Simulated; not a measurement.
Consider the following.

```xyz
4
Lattice="3.3028 0.0000 0.0000 -1.6514 2.8603 0.0000 0.0000 0.0000 5.0208" Properties=species:S:1:pos:R:3 pbc="T T T"
Mg     0.0000     1.9068     0.0188
Mg     1.6514     0.9534     2.5292
O      0.0000     1.9068     2.0126
O      1.6514     0.9534     4.5230
```

The numbers are results of PBEsol, rigid bands (plane waves, PAW, scalar-relativistic), not measurements. Geometry: cell and atoms relaxed with PBEsol.

Question: Predict the electron conductivity mass (n e² τ/σ) at 300 K, by direction if it differs.

Answer: 0.35 (x), 0.35 (y), 0.34 (z) mₑ.

Question: Predict the hole conductivity mass (n e² τ/σ) at 300 K, by direction if it differs.

Answer: 5.7 (x), 5.7 (y), 0.63 (z) mₑ.

Question: And the band gap?

Answer: 3.36 eV at this level; semilocal functionals usually fall short of the measured gap.

Rigid bands, one relaxation time for all states, no polarons. Spin-orbit coupling is left out.

MgO (P6_3mc) is not the form stable at room temperature and pressure; it is a metastable, high-pressure, high- or low-temperature or hypothetical form.
